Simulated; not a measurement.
Consider KF in the rock salt structure (space group Fm-3m, No. 225; a = 5.421 Å). Axes: x, y, z lie along the cube axes.

Method: PBE, spin-orbit coupling left out.

The change: uniaxial strain ε_zz = −2.50 %, all other strain components held at zero, atoms relaxed at fixed cell.

### Question
Predict the stress tensor and what it implies for the stiffness.

### Answer
Stress of the strained cell less that of the base (GPa, compression positive):
```
   0.37    0.00    0.00
   0.00    0.37    0.00
   0.00    0.00    1.75
```

Then −Δσ_ii/ε with ε = -0.0250 gives secant stiffness values (nonlinear terms included at this strain): C33 ≈ 70 GPa, C13 ≈ 15 GPa and C23 ≈ 15 GPa.

Stability against distortions was not tested.
